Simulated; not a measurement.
Do energy and pressure agree? Two volumes of ZrO2 (I4mm, 3 atoms in the cell)

```
CELL_PARAMETERS angstrom
      0.00000     2.55773     2.55773
      2.55773     0.00000     2.55773
      2.55773     2.55773     0.00000
ATOMIC_POSITIONS crystal
  Zr 0.00977 0.00977 0.99023
  O  0.25000 0.25000 0.25000
  O  0.75000 0.75000 0.75000
```

Level of theory: PBE, PAW files (plane waves).

Settings: basis.ecutwfc = 1010 eV; kpoints.mp_grid.grid = 8 8 8; hamiltonian.xc = pbe; hamiltonian.pseudopotentials = {kind: paw} (the program's default PAW files); scf.occupations.method = fermi_dirac; scf.occupations.width = 0.01 eV. This cutoff ends a ladder whose last two steps agree within 1 meV/atom.

The second cell is the first with its lattice scaled by 0.98, at the same fractional positions.

The starting cell has typed, rounded lattice constants, without a prior relaxation at this level. Its lattice was rescaled by up to half a per cent. One atom was moved a little off its site on purpose. The program's pressure includes its estimate of the finite-basis (Pulay) stress.

| cell | volume (Å³/atom) | pressure (GPa) | F less the first cell's (meV/atom) |
|---|---|---|---|
| first | 11.1550 | 0.29 | 0.00 |
| second | 10.4990 | 16.61 | ? |

Q: Estimate the energy of the second cell from the pressures, and the bulk modulus between the two volumes.

A: With P = −dF/dV, the trapezoid gives ΔF ≈ −(P₁ + P₂)/2 · ΔV = −(8.450 GPa) · (-0.6560 Å³) = 34.60 meV/atom (1 eV/Å³ = 160.22 GPa). The modulus at fixed fractional positions is B = −ΔP/Δln V = 269 GPa, a mean over the interval; zero pressure lies outside it, so this is not the modulus at equilibrium. P(V) is curved, so the trapezoid lies high by about |ΔV|³·B·(1 + B′)/(12·V̄²) = 1.69 meV/atom for an assumed B′ = 4, which leaves 32.91 meV/atom. The runs gave 32.89 meV/atom, a miss of 0.02 meV/atom. Cases were kept where this miss is small, so the page shows the method and is no test of it.

Left out of this page: 15 runs of the series outside the window shown, repeating another row's setting, or not comparable.

Keys are those of the program.
